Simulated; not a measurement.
**PbS (model structure, started from the zincblende type, F-43m, No. 216, 2 atoms in the cell)**

The numbers are results of HSE06 form with 50 % exact exchange (PAW), not measurements.

Settings: plane-wave cutoff 460 eV, 6×6×6 k mesh, Fermi–Dirac smearing 0.01 eV, scalar-relativistic PAW data made under PBE.

Cell (relaxed with PBEsol):

```cif
data_PbS
_chemical_formula_sum 'S1 Pb1'
_space_group_name_H-M_alt 'P 1'
_space_group_IT_number 1
_cell_length_a 4.62661
_cell_length_b 4.62661
_cell_length_c 4.62661
_cell_angle_alpha 60.000
_cell_angle_beta 60.000
_cell_angle_gamma 60.000
loop_
_space_group_symop_operation_xyz
  'x, y, z'
loop_
_atom_site_label
_atom_site_type_symbol
_atom_site_fract_x
_atom_site_fract_y
_atom_site_fract_z
_atom_site_occupancy
S1 S 0.75000 0.75000 0.75000 1
Pb1 Pb 0.00000 0.00000 0.00000 1
```

```
Property                                       Value
-------------------------------------------  -------
band gap                                     1.76 eV
smallest direct gap on the k points sampled  2.36 eV
direct gap at Γ                              6.22 eV
```

Note: the relaxation could raise the start's symmetry but not lower it, so the cell can be a saddle point; cell and atoms aren't relaxed at this level (pressure 0.7 GPa).

Spin–orbit coupling is not included; with these elements it can move the gap by several tenths of an eV or more.

Static lattice: no zero-point or thermal effects.

The result took around 2.6 core-minutes (rough).

A model structure was made by putting elements into a prototype or built by hand; it is no filed structure, need not be a known phase, and can be a saddle point held by its symmetry.
